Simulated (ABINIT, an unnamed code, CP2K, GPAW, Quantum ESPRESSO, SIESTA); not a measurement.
## TiB2 (P1, 3 atoms in the cell) computed with different codes at matched settings

Self-consistent single point.

```
CELL_PARAMETERS angstrom
      1.51500    -2.62406     0.00000
      1.51500     2.62406     0.00000
      0.00000     0.00000     3.23000
ATOMIC_POSITIONS crystal
  Ti 0.99067 0.99826 0.00354
  B  0.33601 0.65392 0.47902
  B  0.67331 0.34782 0.51745
```

Shared settings, as the unnamed code writes them: kpoints.mp_grid.grid = 8 8 7; scf.occupations.method = gaussian; scf.occupations.width = 0.2 eV. Potentials and cutoffs stand in the table.

```json
[
 {"code": "ABINIT", "model": "LDA (PW92), norm-conserving pseudopotentials (PseudoDojo nc-sr-04 LDA standard)", "pressure (GPa)": "-10.34", "largest force (eV/Å)": "1.494", "cutoff": "42 Ha"},
 {"code": "CP2K", "model": "LDA (Pade form), GPW, TZVP-MOLOPT-SR-GTH basis, GTH-PADE potentials (GTH_POTENTIALS)", "pressure (GPa)": "-10.77", "largest force (eV/Å)": "1.477", "cutoff": "grid 600 Ry"},
 {"code": "Quantum ESPRESSO", "model": "LDA (PZ), GBRV 1.5 ultrasoft (LDA) pseudopotentials", "pressure (GPa)": "-9.86", "largest force (eV/Å)": "1.498", "cutoff": "50 Ry"},
 {"code": "GPAW", "model": "LDA (Perdew-Wang 92), GPAW PAW datasets LDA (gpaw-data 1.0.1)", "pressure (GPa)": "–", "largest force (eV/Å)": "1.498", "cutoff": "900 eV"},
 {"code": "SIESTA", "model": "LDA PW92, numerical atomic orbitals TZP, PseudoDojo LDA standard norm-conserving potentials (rewritten from UPF to PSML)", "pressure (GPa)": "-10.49", "largest force (eV/Å)": "1.528", "cutoff": "grid 300 Ry"},
 {"code": "unnamed code", "model": "LDA (PW92), default PAW files made with PBE", "pressure (GPa)": "-10.70", "largest force (eV/Å)": "1.489", "cutoff": "default"}
]
```

Size of the force on each atom (eV/Å): Sizes of forces hide their directions.

| code | Ti1 | B2 | B3 |
|---|---|---|---|
| ABINIT | 0.565 | 1.494 | 1.247 |
| CP2K | 0.569 | 1.477 | 1.229 |
| Quantum ESPRESSO | 0.566 | 1.498 | 1.251 |
| GPAW | 0.567 | 1.498 | 1.249 |
| SIESTA | 0.554 | 1.528 | 1.287 |
| unnamed code | 0.563 | 1.489 | 1.244 |

A dash marks a value that a program does not give, or that is left out as unsure.

On the unnamed code's run: spin polarisation is off.

The spread over the programs that give each value: pressure within 0.91 GPa; largest force within 0.051 eV/Å.

CP2K and SIESTA use small atom-centred bases, whose incompleteness enters pressures, forces and empty levels differently from a plane-wave cutoff. The unnamed code's pressure is given at a fixed set of plane waves, as the other plane-wave codes print theirs; with its correction for the finite basis it is -10.43 GPa (the shift of 0.28 GPa shows how far the cutoff is from converged). The pressure of GPAW is left out: its cutoff lies under the one at which its stress was checked. The same LDA comes in different parametrisations, which differ slightly.

The starting cell has typed, rounded lattice constants, without a prior relaxation at this level. Its atoms were displaced at random from the sites of space group no. 191.

Keys are those of the unnamed code.
